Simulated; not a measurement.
Given:

```
Pd
1.0
    0.00000     1.97275     1.94315
    1.97275     0.00000     1.94315
    1.97275     1.97275     0.00000
Pd
1
Direct
  0.00000   0.00000   0.00000
```

No spin polarisation.

All numbers come from PBE (PAW, without spin-orbit coupling). Settings: 29×29×29 k-points, 0.1 eV Fermi–Dirac smearing.

Question: Predict the band gap, stress and space group.

Answer: 
- Band gap: zero
- Stress (xx, yy, zz, yz, xz, xy; compression positive): (2.4, 2.4, 3.2, 0.0, 0.0, 0.0) GPa
- Space group: I4/mmm (No. 139)

The cells carry an imposed strain or load. No phonon test of stability was made. All final runs are without spin polarisation. The cell was made from Pd in the fcc (Cu type) structure (space group Fm-3m, No. 225) by this change: uniaxial strain ε_zz = −1.50 %.
